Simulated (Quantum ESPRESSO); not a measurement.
## Worked example: self-consistent single point of Mg2Si (Fm-3m, 3 atoms in the cell) in Quantum ESPRESSO

Method of the run: PBE, GBRV 1.5 ultrasoft (PBE) pseudopotentials (plane waves; Quantum ESPRESSO).

This input was run:

```fortran
&control
  calculation = 'scf',
  prefix = 'mg2si',
  outdir = './work',
  pseudo_dir = './',
  tprnfor = .true.,
  tstress = .true.,
/
&system
  ibrav = 2,
  A = 6.4860860000,
  nat = 3,
  ntyp = 2,
  ecutwfc = 40,
  ecutrho = 200,
  occupations = 'smearing',
  smearing = 'fermi-dirac',
  degauss = 0.000734986,
/
&electrons
  conv_thr = 1.0d-9,
/
ATOMIC_SPECIES
Mg    24.3050  mg_pbe_v1.4.uspp.F.UPF
Si    28.0850  si_pbe_v1.uspp.F.UPF
ATOMIC_POSITIONS crystal
Mg    0.2500000000    0.2500000000    0.2500000000
Mg    0.7500000000    0.7500000000    0.7500000000
Si    0.0000000000    0.0000000000    0.0000000000
K_POINTS automatic
7 7 7  0 0 0
```

Output (repeated stretches shortened):

```
     G-vector sticks info
     --------------------
     sticks:   dense  smooth     PW     G-vecs:    dense   smooth      PW
     Sum        1039     835    253                22123    15665    2685

     bravais-lattice index     =            2
     lattice parameter (alat)  =      12.2569  a.u.
     unit-cell volume          =     460.3464 (a.u.)^3
     number of atoms/cell      =            3
     number of atomic types    =            2
     number of electrons       =        24.00
     number of Kohn-Sham states=           16
     kinetic-energy cutoff     =      40.0000  Ry
     charge density cutoff     =     200.0000  Ry
     scf convergence threshold =      1.0E-09
     mixing beta               =       0.7000
     number of iterations used =            8  plain     mixing
     Exchange-correlation= SLA  PW   PBE  PBE
                           (   1   4   3   4   0   0   0)

     crystal axes: (cart. coord. in units of alat)
               a(1) = (  -0.500000   0.000000   0.500000 )
               a(2) = (   0.000000   0.500000   0.500000 )
               a(3) = (  -0.500000   0.500000   0.000000 )

     reciprocal axes: (cart. coord. in units 2 pi/alat)
               b(1) = ( -1.000000 -1.000000  1.000000 )
               b(2) = (  1.000000  1.000000  1.000000 )
               b(3) = ( -1.000000  1.000000 -1.000000 )

     ./mg_pbe_v1.4.uspp.F.UPF
     Pseudo is Ultrasoft, Zval = 10.0
     Using radial grid of  821 points,  7 beta functions with:
     Q(r) pseudized with  8 coefficients,  rinner =    1.200   1.200   1.200
                                                       1.200   1.200

     ./si_pbe_v1.uspp.F.UPF
     Pseudo is Ultrasoft + core correction, Zval =  4.0
     Using radial grid of  899 points,  6 beta functions with:
     Q(r) pseudized with  8 coefficients,  rinner =    0.900   0.900   0.900
                                                       0.900   0.900

     atomic species   valence    mass     pseudopotential
     Mg               10.00    24.30500     Mg( 1.00)
     Si                4.00    28.08500     Si( 1.00)

     48 Sym. Ops., with inversion, found

   Cartesian axes

     site n.     atom                  positions (alat units)
         1        Mg     tau(   1) = (  -0.2500000   0.2500000   0.2500000  )
         2        Mg     tau(   2) = (  -0.7500000   0.7500000   0.7500000  )
         3        Si     tau(   3) = (   0.0000000   0.0000000   0.0000000  )

     number of k points=    20  Fermi-Dirac smearing, width (Ry)=  0.0007
                       cart. coord. in units 2pi/alat
        k(    1) = (   0.0000000   0.0000000   0.0000000), wk =   0.0058309
        k(    2) = (  -0.1428571   0.1428571  -0.1428571), wk =   0.0466472
        k(    3) = (  -0.2857143   0.2857143  -0.2857143), wk =   0.0466472
   [... 17 lines left out ...]

     Dense  grid:    22123 G-vectors     FFT dimensions: (  40,  40,  40)

     Smooth grid:    15665 G-vectors     FFT dimensions: (  36,  36,  36)

     Initial potential from superposition of free atoms

     starting charge      23.3989, renormalised to      24.0000

     Self-consistent Calculation

     iteration #  1     ecut=    40.00 Ry     beta= 0.70
     Davidson diagonalization with overlap
     ethr =  1.00E-02,  avg # of iterations =  6.0

     total energy              =    -260.14223884 Ry
     estimated scf accuracy    <       0.43311107 Ry

     iteration #  2     ecut=    40.00 Ry     beta= 0.70
     Davidson diagonalization with overlap
     ethr =  1.80E-03,  avg # of iterations =  2.0

     total energy              =    -260.26054378 Ry
     estimated scf accuracy    <       0.08622177 Ry

     iteration #  3     ecut=    40.00 Ry     beta= 0.70
     Davidson diagonalization with overlap
     ethr =  3.59E-04,  avg # of iterations =  2.1

     total energy              =    -260.27598396 Ry
     estimated scf accuracy    <       0.00167028 Ry

   [... 2 blocks of this kind left out ...]

     iteration #  6     ecut=    40.00 Ry     beta= 0.70
     Davidson diagonalization with overlap
     ethr =  5.02E-09,  avg # of iterations =  3.8

     total energy              =    -260.27610182 Ry
     estimated scf accuracy    <       0.00000003 Ry

     iteration #  7     ecut=    40.00 Ry     beta= 0.70
     Davidson diagonalization with overlap
     ethr =  1.39E-10,  avg # of iterations =  2.2

     End of self-consistent calculation

          k = 0.0000 0.0000 0.0000 (  1989 PWs)   bands (ev):

   -70.8673 -70.8650 -37.6400 -37.6400 -37.6400 -37.6288 -37.6288 -37.6288
    -3.6480   5.1926   5.1926   5.1926   6.6991   7.6847   7.6847   7.6847

          k =-0.1429 0.1429-0.1429 (  1982 PWs)   bands (ev):

   -70.8671 -70.8651 -37.6395 -37.6395 -37.6395 -37.6295 -37.6294 -37.6294
    -3.4765   3.8245   5.0073   5.0073   6.9544   8.0036   8.0036   8.4453

   [... 18 blocks of this kind left out ...]

     the Fermi energy is     5.3777 ev

!    total energy              =    -260.27610184 Ry
     estimated scf accuracy    <          5.9E-10 Ry
     smearing contrib. (-TS)   =      -0.00000000 Ry
     internal energy E=F+TS    =    -260.27610184 Ry

     The total energy is F=E-TS. E is the sum of the following terms:
     one-electron contribution =    -220.46342832 Ry
     hartree contribution      =     107.27790489 Ry
     xc contribution           =     -38.04312860 Ry
     ewald contribution        =    -109.04744981 Ry

     convergence has been achieved in   7 iterations

     Forces acting on atoms (cartesian axes, Ry/au):

     atom    1 type  1   force =     0.00000000    0.00000000    0.00000000
   [... zero for the other atoms too ...]

     Total force =     0.000000     Total SCF correction =     0.000000

          total   stress  (Ry/bohr**3)                   (kbar)     P=      -27.84
  -0.00018928   0.00000000  -0.00000000          -27.84        0.00       -0.00
   0.00000000  -0.00018928   0.00000000            0.00      -27.84        0.00
  -0.00000000   0.00000000  -0.00018928           -0.00        0.00      -27.84

   JOB DONE.
```

The run converged in 7 iterations.

The starting cell comes from a database of computed structures (which also holds hypothetical and non-ambient phases and stackings), without a prior relaxation at this level. Its lattice was rescaled by a random factor within 2.5 % of one.
